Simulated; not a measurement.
The reference is CuI in the zinc blende structure (space group F-43m, No. 216; a = 6.078 Å). Axes: x, y, z lie along the cube axes.

(Cell as relaxed with PBE.)

Levels (PAW, earlier PAW set): PBE (420 eV, no spin-orbit coupling); PBEsol (420 eV, no spin-orbit coupling).

Each level relaxes its own structure.

```csv
base,PBE,PBEsol
volume per atom,28.06 Å³,26.19 Å³
lattice parameter a,6.078 Å,5.939 Å
band gap,1.10 eV,1.17 eV
```

It is then changed as follows: strain tensor (xx, yy, zz, yz, xz, xy) = (+0.37, +0.50, −2.63, +0.94, +0.62, +0.41) %, atoms relaxed at fixed cell.

| quantity | PBE | PBEsol |
|---|---|---|
| valley order (the lowest conduction-band minima on the path, energy above the VBM, named in the base's zone) | Γ 1.11 eV; L along [11-1] 2.04 eV; L along [1-11] 2.06 eV; L along [1-1-1] 2.10 eV | Γ 1.18 eV; L along [11-1] 2.01 eV; L along [1-11] 2.03 eV; L along [1-1-1] 2.07 eV |
| stress (xx, yy, zz, yz, xz, xy; compression positive) | (0.56, 0.54, 1.07, -0.42, -0.28, -0.18) GPa | (0.73, 0.71, 1.28, -0.46, -0.30, -0.20) GPa |
| energy relative to the base (free energy F) | +3.2 meV/atom | +3.4 meV/atom |

Both order the valleys alike. Neither level is exact; PBEsol is the comparison here, not a measurement.

Spin-orbit coupling, missing from the scalar runs, can matter with I. Whether these cells are dynamically stable was not tested. All final runs are without spin polarisation.
